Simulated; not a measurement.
Band offset of CsPbCl3/CsPbBr3 (001) on CsPbCl3 by the potential line-up, from a (001) superlattice of 4 unit cells of CsPbCl3 and 4 of CsPbBr3 (both in the cubic perovskite type), in-plane lattice that of CsPbCl3 strained by +1 %; the cell holds Cs8Cl12Pb8Br12 (CsPbCl3 and CsPbBr3 held in this type, which need not be the stable form; untilted, as the cell's symmetry holds it, where a distortion can lie lower). Offsets are the edge of CsPbBr3 less that of CsPbCl3.

Methods: PBE (plane waves to 420 eV, PAW); HSE06 (plane waves to 420 eV, PAW). Geometries and values that name no level are of the first. No spin–orbit coupling; with elements this heavy it can move edges by tenths of an eV. Its k-point mesh 4×4×1, Fermi–Dirac width 0.01 eV. HSE06 ran on meshes of its own (4×4×4, 4×4×3); its edges and gaps are taken over the mesh and over extra points off it, mostly where PBE has its edges.

```
quantity (eV)                                        CsPbCl3  CsPbBr3
---------------------------------------------------  -------  -------
valence edge over the bulk's mean potential (HSE06)   -0.430    0.951
conduction edge over the same (HSE06)                  2.535    2.833
```

In the superlattice the mean electrostatic potential energy in CsPbBr3 lies -0.769 eV against that in CsPbCl3 (PBE).

**Question.** Work out the offsets and the type of alignment.

**Answer.** Valence: 0.951 − (-0.430) + (-0.769) = +0.61 eV. Conduction: 2.833 − (2.535) + (-0.769) = -0.47 eV. The junction is type I (straddling).
